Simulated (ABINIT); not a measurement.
Input and output of a self-consistent single point for Fe₂Ge (P6mm, 3 atoms in the cell) (ABINIT).

Computed with PBEsol, norm-conserving pseudopotentials (PseudoDojo nc-sr-04 PBEsol standard) (plane waves; ABINIT).

The change in words: lattice scaled by 0.98; ecut: 45 Ha → 16 Ha. Reference geometry:
```xyz
3
Lattice="4.1761 0.0000 0.0000 -2.0881 3.6166 0.0000 0.0000 0.0000 2.6343" Properties=species:S:1:pos:R:3 pbc="T T T"
Fe     2.0881     1.2055     1.3172
Fe     0.0000     2.4111     1.3172
Ge     0.0000     0.0000     0.0500
```
Moments meant for the start (each program seeds them in its own way; μB, in the order of the atoms Fe Fe Ge): 4.0 4.0 0.0.

Reference input (self-consistent single point, DFT, PBEsol, plane waves, norm-conserving pseudopotentials (PseudoDojo nc-sr-04 PBEsol standard)): pseudos = [Fe.upf, Ge.upf]; ecut = 45 Ha; nsppol = 2; occopt = 3; tsmear = 0.1 eV; ngkpt = 3 3 4; nshiftk = 1; shiftk = 0 0 0; potentials = PseudoDojo nc-sr-04 PBEsol standard; nband = 35; kptopt = 1; nstep = 50. This run's input differs from it in these lines:

```diff
@@ -5,5 +5,5 @@
 rprim
-         4.1761204947   -0.0000001327    0.0000000000
-        -2.0880601324    3.6166265040    0.0000000000
-         0.0000000000    0.0000000000    2.6343490000
+         4.0925980176   -0.0000000220    0.0000000000
+        -2.0462989897    3.5442938618    0.0000000000
+         0.0000000000    0.0000000000    2.5816620000
 natom 3
@@ -16,3 +16,3 @@
          0.0000000000    0.0000000000    0.0189800000
-ecut 45
+ecut 16
 nsppol 2
```

Output, abridged:

```
--- !BeginCycle
solver: {iscf: 7, nstep: 50, nline: 4, wfoptalg: 0, }
tolerances: {tolvrs: 1.00E-10, }
...

     iter   Etot(hartree)     deltaE(h) residm    vres2    magn
 ETOT  1  -327.76307905670    -3.28E+02 1.99E-01 4.69E+03 3.021
 ETOT  2  -323.99230129609     3.77E+00 8.46E-02 1.61E+04 1.278
 ETOT  3  -330.41532241378    -6.42E+00 4.98E-02 6.55E+01 2.331
 ETOT  4  -330.43538767536    -2.01E-02 1.56E-02 5.72E+00 2.254
 ETOT  5  -330.43682337029    -1.44E-03 8.16E-04 1.72E-01 2.142
   [... 41 lines left out ...]
 ETOT 47  -330.43808801196     8.07E-06 1.13E-07 5.45E-02 0.990
 ETOT 48  -330.43778880044     2.99E-04 2.87E-06 3.12E-02 1.258
 ETOT 49  -330.43782643013    -3.76E-05 6.20E-08 3.28E-02 1.219
 ETOT 50  -330.43754276960     2.84E-04 5.21E-06 1.34E-02 1.570

 Cartesian components of stress tensor (hartree/bohr^3)
  sigma(1 1)=  8.50571538E-02  sigma(3 2)=  0.00000000E+00
  sigma(2 2)=  8.50571538E-02  sigma(3 1)=  0.00000000E+00
  sigma(3 3)=  8.37324992E-02  sigma(2 1)= -1.72626265E-12
 scprqt:  WARNING -
  nstep=   50 was not enough SCF cycles to converge;
  potential residual=  1.337E-02 exceeds tolvrs=  1.000E-10

 Integrated electronic and magnetization densities in atomic spheres:
 Radius=ratsph(iatom), smearing ratsm=  0.0000. Diff(up-dn)=approximate z local magnetic moment.
 Atom    Radius    up_density   dn_density  Total(up+dn)  Diff(up-dn)
   [... lines left out ...]
 Total magnetization (from the atomic spheres):             1.475432
 Total magnetization (exact up - dn):                       1.570163
 Fermi (or HOMO) energy (eV) =  12.43612   Average Vxc (eV)= -13.92714
   [... lines left out ...]
 prteigrs : prtvol=0 or 1, do not print more k-points.

--- !EnergyTerms
kinetic             :  1.55681638163868E+02
hartree             :  6.88121792570822E+01
xc                  : -5.38045450190639E+01
Ewald energy        : -2.32107035033807E+02
psp_core            :  1.10969078654672E+01
local_psp           : -2.37824011546018E+02
non_local_psp       : -4.22876946546552E+01
internal            : -3.30432560967127E+02
'-kT*entropy'       : -4.98180247685203E-03
total_energy        : -3.30437542769604E+02
total_energy_eV     : -8.99166281805886E+03
band_energy         : -3.36006918172724E+01
...

-Cartesian components of stress tensor (GPa)         [Pressure= -2.4895E+03 GPa]
- sigma(1 1)=  2.50246744E+03  sigma(3 2)=  0.00000000E+00
- sigma(2 2)=  2.50246744E+03  sigma(3 1)=  0.00000000E+00
- sigma(3 3)=  2.46349476E+03  sigma(2 1)= -5.07883922E-08

 Calculation completed.
```

The run ended unconverged after 50 iterations. A cutoff of 16 Ha is far too low for these potentials, so the energy, the moment and the huge stress are no physical results, and the stress doesn't come from the smaller lattice. 

The starting cell comes from a database of computed structures (which also holds hypothetical and non-ambient phases and stackings), without a prior relaxation at this level. Its lattice was rescaled by up to half a per cent. One atom was moved a little off its site on purpose. For this run, on top of that: lattice scaled by 0.98.

Cost on one core of a shared machine: roughly 90 s.
